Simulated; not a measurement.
**A computed series for WC: response to strain**

The parent structure is WC (space group P-6m2, No. 187; a = 2.9226 Å, c = 2.8464 Å; relaxed with 0.1 eV smearing). Axes: x lies along a and z along c of the hexagonal cell.

Strains are applied to the cell and any free atomic positions relax; under biaxial strain the out-of-plane vector relaxes too; under stress the whole cell relaxes.

Method: PBE/PAW, without spin-orbit coupling, earlier PAW set.

Notes on the quantities. pressure: mean of the normal stresses, compression positive.

```csv
case,pressure,volume per atom,space group
base,0.0 GPa,10.53 Å³,P-6m2 (No. 187)
"biaxial strain −2.07 %, plane normal [001], relaxed out of plane",13.1 GPa,10.18 Å³,P-6m2 (No. 187)
"biaxial strain −1.94 %, plane normal [001], relaxed out of plane",12.2 GPa,10.20 Å³,P-6m2 (No. 187)
"biaxial strain −1.50 %, plane normal [001], relaxed out of plane",9.2 GPa,10.27 Å³,P-6m2 (No. 187)
"biaxial strain +0.18 %, plane normal [001], relaxed out of plane",-1.0 GPa,10.56 Å³,P-6m2 (No. 187)
"biaxial strain +2.36 %, plane normal [001], relaxed out of plane",-12.3 GPa,10.94 Å³,P-6m2 (No. 187)
isotropic strain −0.89 %,11.0 GPa,10.25 Å³,P-6m2 (No. 187)
isotropic strain +1.75 %,-18.0 GPa,11.09 Å³,P-6m2 (No. 187)
uniaxial strain ε_yy = −2.01 %,7.8 GPa,10.32 Å³,Amm2 (No. 38)
"uniaxial stress, 5 GPa tension along x",–,?,Amm2 (No. 38)
```

Complete the table.


- uniaxial stress, 5 GPa tension along x, volume per atom: 10.58 Å³

Beyond what the load breaks, stability against distortions was not tested. All final runs are without spin polarisation.
